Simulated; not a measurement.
We consider antifluorite K2O, described by r²SCAN+rVV10 (PAW).

Settings: plane-wave cutoff 560 eV, 10×10×10 k mesh, Fermi–Dirac smearing 0.01 eV, scalar-relativistic PAW data made under PBE.

Cell (relaxed at this level):

```
CELL_PARAMETERS angstrom
      0.00000     3.16096     3.16096
      3.16096     0.00000     3.16096
      3.16096     3.16096     0.00000
ATOMIC_POSITIONS crystal
  K  0.25000 0.25000 0.25000
  K  0.75000 0.75000 0.75000
  O  0.00000 0.00000 0.00000
```

Task: Estimate the bulk modulus B0, band gap, smallest direct gap on the k points sampled and pressure derivative B′ of the bulk modulus that the calculation returns.

Result: 
- bulk modulus B0: 34.2 GPa
- band gap: 2.22 eV (indirect)
- smallest direct gap on the k points sampled: 2.77 eV
- pressure derivative B′ of the bulk modulus: 4.5

The computed numbers hold no vibrational or temperature effects.

It cost about 90 core-seconds (a rough figure) of CPU time.

The program is a first-principles code.
